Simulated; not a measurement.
Start from Sb in the A7 type structure (space group R-3m, No. 166; a = 4.3216 Å, c = 11.0390 Å (hexagonal axes)).

(Cell as relaxed with PBE-D3(BJ).)

Levels (PAW, earlier PAW set): PBE-D3(BJ) (420 eV, no spin-orbit coupling); PBEsol-D3(BJ) (420 eV, spin-orbit coupling left out).

Each level relaxes its own structure.

```json
[
 {"base": "volume per atom", "PBE-D3(BJ)": "29.76 Å³", "PBEsol-D3(BJ)": "28.19 Å³"},
 {"base": "lattice parameter a", "PBE-D3(BJ)": "432.2 pm", "PBEsol-D3(BJ)": "426.9 pm"},
 {"base": "band gap", "PBE-D3(BJ)": "zero", "PBEsol-D3(BJ)": "zero"}
]
```

It is then changed as follows: a hydrostatic pressure of 7 GPa.

```tsv
quantity	PBE-D3(BJ)	PBEsol-D3(BJ)
volume per atom	26.18 Å³	___
band gap	zero	___
```

Problem. Predict the PBEsol-D3(BJ) column.

Solution. 
- volume per atom, PBEsol-D3(BJ): 25.32 Å³
- band gap, PBEsol-D3(BJ): zero

PBE-D3(BJ)'s volume per atom lies 0.86 Å³ above PBEsol-D3(BJ)'s (3.4 %); the two agree on the band gap. The two levels end in nearly the same structure: PBEsol-D3(BJ) reaches simple cubic (Pm-3m), while PBE-D3(BJ) stops just short of it (Sb–Sb distances of 2.96 and 2.98 Å). So small a distortion can be left over from the relaxation, as the remaining forces point towards simple cubic, and is no sign that the levels differ. Neither level is exact; PBEsol-D3(BJ) is the comparison here, not a measurement.

With Sb present, leaving out spin-orbit coupling can change the band edges. Load acts through the strain it causes; cell and atoms are relaxed under it. Whether these cells are dynamically stable was not tested. No other phases were tried under pressure. Pressure evens out the short and long Sb–Sb distances of the A7 structure, which brings it towards simple cubic.
